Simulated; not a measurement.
H on the 1x1 (001) surface of TiAl3 (cut with top plane 2 Al), one in a 1x1 cell, energies for each (14.8 Å²). Energies are against ½ H2(g), without zero-point or thermal terms; each row is named by its start.

These are PBE (plane waves to 420 eV, PAW) values and carry that method's errors.

Model: slab of 11 atoms with the H counted, 8.4 Å thick at the start under the adsorbate (thin: gaps and levels are the slab's own), 8x8x1 mesh, Fermi-Dirac 0.1 eV, dipole correction, 4 atoms held, the rest relaxed; each run with such symmetry as its start has, which keeps H from sliding off the top and hollow sites, and at the bridge holds it midway between the two Al (it can move only towards a hollow); no spin, no spin-orbit, no U, no dispersion correction.

A negative adsorption energy means that the adsorbate is more stable on the surface than in its reference. Heights count from the mean level of the host atoms within 0.3 Å of the top one; at the top site H pulls its own Al up out of that layer, so the height there is more than the Al-H distance.

```csv
starting site,E_ads (eV),height (Å),nearest host atom (Å),bonded to,Δ work function (eV),lateral drift (Å)
top Al,0.05,[?],Al 1.61,Al,0.88,0.0
hollow Al-Al-Al-Al over Ti at depth 2.0 Å,0.92,1.00,Al 2.17,4 Al (long contacts),0.31,0.0
hollow Al-Al-Al-Al over Al at depth 2.1 Å,0.34,0.87,Al 2.11,4 Al (long contacts),-0.68,0.0
bridge Al-Al (span 2.7 Å),[?],1.19,Al 1.80,2 Al,[?],0.1
```

Q: What belongs in the gaps?

A: 
- top Al, height (Å): 1.73
- bridge Al-Al (span 2.7 Å), E_ads (eV): 0.07
- bridge Al-Al (span 2.7 Å), Δ work function (eV): 0.00
